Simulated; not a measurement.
Neutral vacancies and substitutions in the top plane and in the middle of a thin slab of the 1x1 (100) surface of fcc Cu, one in a 3x3 cell. Formation energies count from the elements' reference phases (gases for N, O, F, Cl, S8 for S). A negative difference means that the defect prefers the surface.

Calculation: PBE (plane waves to 420 eV, PAW).

| defect | at the surface (eV) | in the middle (eV) | surface − middle (eV) |
|---|---|---|---|
| Al on Cu | -0.79 | -0.79 | 0.00 |
| Co on Cu | 1.01 | 0.62 | 0.39 |
| Mn on Cu | 0.46 | 0.32 | 0.13 |
| Mo on Cu | … | 1.65 | … |
| Ni on Cu | 0.40 | 0.02 | 0.38 |
| Pt on Cu | … | -0.45 | … |
| Ru on Cu | 1.73 | 0.98 | 0.75 |
| Sn on Cu | … | 0.48 | … |
| Ta on Cu | … | 0.94 | … |
| W on Cu | 3.15 | 1.91 | 1.24 |
| Cu vacancy | 0.50 | 1.06 | -0.56 |

**Question.** Complete the blanks.

**Answer.** 
- Mo on Cu, at the surface (eV): 2.60
- Mo on Cu, surface − middle (eV): 0.95
- Pt on Cu, at the surface (eV): -0.39
- Pt on Cu, surface − middle (eV): 0.06
- Sn on Cu, at the surface (eV): -1.03
- Sn on Cu, surface − middle (eV): -1.50
- Ta on Cu, at the surface (eV): 1.95
- Ta on Cu, surface − middle (eV): 1.01
